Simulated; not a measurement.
**The antipolar orthorhombic phase of HfO2 against guest size**

Cells of 16 cation and 32 anion sites of HfO2, atoms and cell relaxed at PBE from the phase named, static lattice at 0 K. Energies are per cation site over the monoclinic cell of the same make-up. Metal guests replace cations. These are ordered model cells; other placings weren't searched. A relaxation keeps the symmetry of its start, so cells that end above P1 had no distortion open that lowers it, and may be saddles; none was kicked.

Plane-wave PAW runs of the program, PBE at 420 eV, without spin–orbit coupling or a Hubbard term. No spin polarisation.

Radii are Shannon's six-fold crystal radii of the formal state, as pymatgen tabulates them.

This series is shown because its other rows lie near a line; not every series does.

| cell | radius (Å) | energy over monoclinic (meV) |
|---|---|---|
| with one Si | 0.54 | 117 |
| with one Ge | 0.67 | 105 |
| with one Ti | 0.74 | 77 |
| with one Sn | 0.83 | 68 |
| undoped | 0.85 | ? |
| with one Ce | 1.01 | 57 |

### Question
Fit a straight line to the 5 rows with values and predict the withheld one.

### Answer
The means are 0.758 Å and 84.8 meV; Σ(x − x̄)(y − ȳ) = -16.87 and Σ(x − x̄)² = 0.1243, so the slope is -135.8 meV per Å, and the rows scatter about the line by 7.4 meV (root mean square). At 0.85 the line gives 84.8 + (-135.8) × (0.092) = 72 meV. The run itself gave 70 meV, -2 meV from the line.
